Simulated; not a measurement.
For zinc-blende BaS (model structure), LDA (PAW) gives:

```
Property                        Value
---------------------  --------------
lattice parameter a           6.867 Å
enthalpy of formation  -1.873 eV/atom
```

Problem. What does PBE-D4 (plane waves, PAW) give for the same quantities?

Solution. 
- lattice constant a: 6.969 Å (grows by 1.5 %)
- formation enthalpy: -1.909 eV/atom (moves by -0.036 eV/atom)

The formation enthalpies are static-lattice values against bcc Ba and α-S. The PBE-D4 one comes with a warning: in at least one of the cells behind it, an interatomic distance lies near a switch of the dispersion term, which can move that relaxed cell.

Changes are worked out from the printed values.

Unless a cell is named, each level is at its own relaxed cell (LDA 40.47, PBE-D4 42.31 Å³/atom).

The program's density-functional and Hartree–Fock values are scalar-relativistic unless marked +SOC, with PAW data made under PBE.

A model structure was made by putting elements into a prototype or built by hand; it is no filed structure, need not be a known phase, and can be a saddle point held by its symmetry.
